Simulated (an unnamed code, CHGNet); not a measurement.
**Segregation of C: Si (diamond structure), Σ3 (112) [1-10] symmetric tilt**

One C atom replaces one Si atom in a bicrystal of 36 atoms (one solute to 37 Å² of one boundary, a high coverage); atoms relaxed, cell held. The boundary is a plain mirror twin, without a sideways shift of the grains or a reconstruction along the tilt axis, so its plane holds three- and five-coordinated Si atoms; the two rows at 0.00 Å are different sites in this plane, and a reconstructed boundary can give other energies. Energies count from the site farthest from both boundaries, which lies only 4.7 Å away; negative means that the solute is drawn to the site. The cell is neutral, and spin is allowed where the electrons are odd. 

Levels: PBE (unnamed code, plane waves, PAW) and the machine-learned potential CHGNet 0.3.0. Spin-orbit coupling is left out.

```
distance (Å)  PBE (eV)  CHGNet (eV)
------------  --------  -----------
0.00             -0.47        -0.06
0.00              0.65         0.17
1.20             -0.11        -0.16
2.18              0.14         0.19
4.67              0.00         0.00
```
